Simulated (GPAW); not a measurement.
## A worked fit of the energy against the cutoff, with one run withheld: Re (P-3m1, 2 atoms in the cell)

```xyz
2
Lattice="1.3731 -2.3783 0.0000 1.3731 2.3783 0.0000 0.0000 0.0000 4.4377" Properties=species:S:1:pos:R:3 pbc="T T T"
Re     1.3731     0.7928     1.1594
Re     1.3731    -0.7928     3.3283
```

Level of theory: PBE, GPAW PAW datasets PBE (gpaw-data 1.0.1) (plane waves; GPAW).

Base settings: mode = pw; ecut = 600 eV; xc = PBE; kpts = 5 5 3; mesh shift (steps) = 0 0 0; occupations.name = methfessel-paxton; occupations.width = 0.1 eV; occupations.order = 0; nbands = -8; convergence.forces = 0.001 eV/Å.

The last step of the ladder, which sets the zero, is ecut = 1440 eV.

The starting cell has typed, rounded lattice constants, without a prior relaxation at this level. Its lattice was rescaled by up to half a per cent. One atom was moved a little off its site on purpose. Spin polarisation is off. Without a gap this mesh is coarse (it stands for a supercell whose shortest vector is 13 Å).

An empirical form for the window shown: the miss falls exponentially with the largest wave vector, which goes as √cutoff: ln(ΔF) = a + b·√cutoff.

```
ecut    √cutoff (√eV)  F less the last step's (meV/atom)  ln of it
------  -------------  ---------------------------------  --------
300 eV         17.321                             149.37     5.006
330 eV         18.166                                  ?         ?
360 eV         18.974                              64.91     4.173
420 eV         20.494                              25.95     3.256
480 eV         21.909                               8.63     2.155
```

### Question
Fit the line to the 4 rows given and predict the withheld one.

### Answer
Means: x̄ = 19.675, ȳ = 3.6475. Σ(x − x̄)(y − ȳ) = -7.221 and Σ(x − x̄)² = 11.69, so b = -0.6175 and a = ȳ − b·x̄ = 15.797; ΔF halves for each 1.12 in √cutoff. The largest residual of the fitted rows is 0.11. At x = 18.166 the line gives 4.579, that is 97.4 meV/atom. The run gave 101.87 meV/atom, a miss of 4.47 meV/atom (4 %). The table is a window of a longer ladder. The rows were chosen because the form fits them, the withheld one included, so this shows the method and is no test of the form.

Left out of this page: 10 runs of the series outside the window shown, repeating another row's setting, or not comparable.
